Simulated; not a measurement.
Cell and atoms of liquid or glassy (it is in mid-quench) Si$_{24}$O$_{48}$Pt: The frame is taken from the quench, at a set temperature of 2537 K (mean kinetic temperature of the ramp that ends there 2719 K), run with the CHGNet potential and a short-range wall. O atoms were pushed apart under 1.9 Å during the dynamics, to hinder bonds among them. The volume is set by the preparation, not predicted. It is a model cell: composition and starting density were chosen by hand, and all elements were melted together. Levels lie close to the Fermi energy in this frame, and no moments were tried. The stretch lasted under a few ps.

```
PtO48Si24
1.0
   10.32740     0.00000     0.00000
    0.00000    10.32740     0.00000
    0.00000     0.00000    10.32740
Si O Pt
24 48 1
Direct
  0.39352   0.93412   0.12467
  0.58725   0.52411   0.17445
  0.14172   0.08582   0.17098
  0.84937   0.11863   0.09692
  0.13213   0.24632   0.43362
  0.82769   0.87047   0.40993
  0.68343   0.34289   0.95748
  0.30360   0.67380   0.52380
  0.06438   0.49528   0.79673
  0.12857   0.60911   0.06037
  0.55379   0.18248   0.74337
  0.48327   0.57122   0.43436
  0.06372   0.18993   0.75244
  0.86115   0.62235   0.88426
  0.74947   0.57621   0.39139
  0.62576   0.03793   0.26926
  0.08278   0.74126   0.33565
  0.46385   0.24232   0.43466
  0.30532   0.07595   0.92109
  0.96707   0.47611   0.48485
  0.27353   0.66654   0.82202
  0.50822   0.72531   0.01101
  0.81125   0.02703   0.68113
  0.77060   0.88791   0.91451
  0.66330   0.07251   0.74305
  0.00134   0.10283   0.09656
  0.50361   0.22949   0.59037
  0.82901   0.95229   0.55443
  0.58635   0.32874   0.83336
  0.81382   0.98342   0.02749
  0.60402   0.83947   0.91562
  0.10229   0.15440   0.31371
  0.15672   0.69515   0.93404
  0.18135   0.08751   0.82958
  0.83088   0.74294   0.95967
  0.02495   0.45203   0.64212
  0.99456   0.86770   0.36433
  0.02299   0.50768   0.97472
  0.84253   0.44405   0.42891
  0.29532   0.74997   0.66293
  0.76405   0.50422   0.90441
  0.40329   0.65831   0.90565
  0.72647   0.91237   0.27320
  0.83179   0.89790   0.76479
  0.01221   0.60811   0.39495
  0.63369   0.53688   0.48521
  0.26010   0.17148   0.04499
  0.44656   0.12644   0.84001
  0.34493   0.52246   0.51525
  0.15205   0.48617   0.14300
  0.78741   0.72612   0.43707
  0.24062   0.97173   0.19300
  0.53233   0.96081   0.14805
  0.70674   0.13198   0.18891
  0.44836   0.72247   0.46379
  0.40631   0.77818   0.13885
  0.07725   0.38368   0.41782
  0.11596   0.71238   0.18635
  0.47075   0.50989   0.29440
  0.22811   0.50277   0.80845
  0.12164   0.19307   0.59010
  0.51325   0.10297   0.34887
  0.61938   0.63039   0.07204
  0.30740   0.19223   0.41447
  0.33598   0.94771   0.97972
  0.08013   0.31314   0.84954
  0.19797   0.75444   0.43192
  0.72704   0.56631   0.24810
  0.80659   0.23112   0.97385
  0.96554   0.66579   0.76121
  0.62458   0.37520   0.10521
  0.88216   0.16294   0.72172
  0.19235   0.33400   0.09359
```

The numbers are results of PBE, scalar-relativistic without spin-orbit coupling (plane waves to 420 eV, PAW), not measurements. Sampling: the zone centre alone; Fermi-Dirac width 0.1 eV; no spin polarisation. One k-point is coarse where levels lie close to the Fermi energy, as here: forces can move by some tenths of an eV/Å on a denser mesh.

Q: What static pressure (without the ions' kinetic part) does the frame have on this sampling and cutoff?

A: -0.21 GPa

Q: List the forces that the calculation returns.

A: 
```
atom     Fx     Fy     Fz
----  -----  -----  -----
Si1   -7.31  -2.39   0.68
Si2    1.88  -4.25   2.42
Si3    0.43   4.57   1.20
Si4   -5.11   1.60  -3.06
Si5    5.32  -3.98   2.89
Si6    2.07   1.17  -1.19
Si7    2.90   1.60  -0.32
Si8   -0.48   3.87  -0.30
Si9    0.04  -2.08   0.16
Si10  -2.48   1.87   0.06
Si11  -1.40   2.58  -0.47
Si12   0.66  -0.36   2.79
Si13   1.08   0.25  -2.03
Si14   3.32  -3.77  -2.75
Si15   2.41   0.31   4.68
Si16  -2.19  -3.69  -1.97
Si17  -2.09  -2.41   0.33
Si18  -2.35  -2.16   0.25
Si19   0.41   7.30  -4.73
Si20  11.62   2.90   3.59
Si21  -1.12  -1.69  -1.60
Si22   0.00   3.00  -1.87
Si23  -1.83   2.79   3.60
Si24  -2.19  -3.18  -0.02
O25    1.04  -0.37  -1.54
O26    1.71  -0.52   0.94
O27    1.12  -0.66   2.09
O28   -0.23  -1.20  -7.14
O29    0.82  -2.02  -0.46
O30   -0.41  -0.88  -0.98
O31    0.19  -0.91   1.46
O32   -1.50  -1.80  -1.67
O33    2.28   2.53  -1.17
O34   -2.66   0.12  -2.17
O35   -0.89   4.15   2.52
O36   -1.40   0.85  -1.12
O37   -3.63   1.02   0.00
O38   -2.52   2.50  -2.64
O39   -8.17  -0.81  -2.15
O40   -1.10  -2.27   4.30
O41   -0.84  -2.20   0.02
O42    2.37   0.75   0.93
O43    1.87  -0.31   4.89
O44   -0.34  -0.28   3.76
O45   -0.91  -0.13   0.88
O46   -3.17   0.19   0.56
O47    0.31  -3.62   0.17
O48   -3.14  -0.94   1.39
O49    0.55  -0.82  -0.40
O50    0.17   4.00   4.79
O51   -0.69  -1.91   0.36
O52    1.83  -1.21   0.62
O53    5.45   4.21   2.38
O54    5.37   3.89  -2.03
O55    0.14   0.03  -0.58
O56    1.06  -2.91  -2.18
O57   -0.33   0.70  -0.67
O58   -0.39   0.23  -1.78
O59    1.43  -0.06  -4.65
O60   -0.23   3.15  -1.39
O61   -1.36   0.00   0.99
O62    0.61   0.71   1.83
O63   -3.02   2.09  -2.52
O64   -0.60   2.87   0.74
O65    1.41  -4.39   0.41
O66   -1.14   0.82  -1.95
O67    3.33  -0.65   1.94
O68   -1.40  -0.97  -3.55
O69   -1.11   0.66   1.85
O70   -0.86  -3.74   2.30
O71   -1.05   1.80  -0.42
O72    4.08  -0.77   0.02
Pt73   2.38  -4.75  -1.33
```
(forces in eV/Å)
